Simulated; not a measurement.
I on the 1x1 (111) surface of fcc Ni, ferromagnetic, one in a 1x1 cell, started at the site 'top Ni'

The numbers are results of PBE (plane waves to 420 eV, PAW), not measurements.

Set-up: 5 atoms, 6.0 Å thick at the start under the adsorbate (thin: gaps and levels are the slab's own); mesh 14x14x1; 0.1 eV smearing; dipole correction on; 2 atoms held, the rest relaxed; held to the start's symmetry, so lower structures may exist; spin-polarised, no spin-orbit, no U, no dispersion correction. The iodine atoms are only 2.49 Å from one another, closer than to the nearest Ni, so this is a hypothetical, strongly crowded layer, and its adsorption energy isn't that of a single iodine atom on Ni. In PBE it is, or lies within 0.03 eV of, the lowest of the starts that converged.

* **adsorption energy against ½ I2(g)**: 561 kJ/mol
* **work function of the top face**: 2.84 eV
* **change of the work function**: -2.24 eV
* **change of the step from the bottom to the top vacuum level, against the clean slab**: -2.23 eV
* **energy released by relaxation**: 0.067 eV
* **height of the binding atom over the mean of the host atoms within 0.3 Å of the top one**: 3.113 Å
* **magnetic moment of the cell**: 2.53 μB
* **nearest host atom of the binding atom**: Ni at 3.11 Å
* **largest move of a host atom**: 0.00 Å
* **cost**: very roughly 3.0 core-minutes

A negative adsorption energy means that the adsorbate is more stable on the surface than in its reference.
